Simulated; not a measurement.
# Response to strain in CdS

The parent structure is CdS in the zinc blende structure (space group F-43m, No. 216; a = 5.927 Å). Axes: x, y, z lie along the cube axes.

Strains are applied to the cell and any free atomic positions relax; under biaxial strain the out-of-plane vector relaxes too; under stress the whole cell relaxes.

Calculations: PBE, no SOC.

Candidates:
(a) biaxial strain −2.41 %, plane normal [001], relaxed out of plane
(b) uniaxial stress, 1 GPa compression along z
(c) uniaxial stress, 0.5 GPa tension along x
(d) strain tensor (xx, yy, zz, yz, xz, xy) = (−1.06, −0.59, +1.24, −1.49, +0.50, −0.59) %

Notes on the quantities. energy relative to the base: free energy F.

Task: Order them by energy relative to the base, highest first.

Result: (a) biaxial strain −2.41 %, plane normal [001], relaxed out of plane (+4.7 meV/atom), (b) uniaxial stress, 1 GPa compression along z (+3.5 meV/atom), (d) strain tensor (xx, yy, zz, yz, xz, xy) = (−1.06, −0.59, +1.24, −1.49, +0.50, −0.59) % (+2.9 meV/atom), (c) uniaxial stress, 0.5 GPa tension along x (+0.7 meV/atom)

Beyond what the load breaks, stability against distortions was not tested.
